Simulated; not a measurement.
We consider tetragonal perovskite PbTiO3, described by r²SCAN+SOC (PAW).

Settings: plane-wave cutoff 560 eV, 10×10×8 k mesh (along the axes of the cell as run), Fermi–Dirac smearing 0.01 eV, PAW data made under PBE.

Cell (measured lattice):

Space group P4mm (No. 99); a = 3.9040 Å, b = 3.9040 Å, c = 4.1520 Å, α = 90.00°, β = 90.00°, γ = 90.00°

| atom | site | symmetry | x | y | z |
|---|---|---|---|---|---|
| Ti | 1b | 4mm | 0.5000 | 0.5000 | 0.5365 |
| Pb | 1a | 4mm | 0.0000 | 0.0000 | 0.9955 |
| O | 1b | 4mm | 0.5000 | 0.5000 | 0.1106 |
| O | 2c | 2mm. | 0.0000 | 0.5000 | 0.6157 |

Q: Estimate the band gap, smallest direct gap on the k points sampled and Γ–Γ gap that the calculation returns.

A: 
- band gap: 2.02 eV (indirect)
- smallest direct gap on the k points sampled: 2.45 eV
- Γ–Γ gap: 3.54 eV

Note: cell and atoms aren't relaxed at this level (largest force component 0.10 eV/Å, pressure 0.3 GPa).

The computed numbers hold no vibrational or temperature effects.

It cost very roughly 9 core-minutes of CPU time.

The program is a first-principles code.
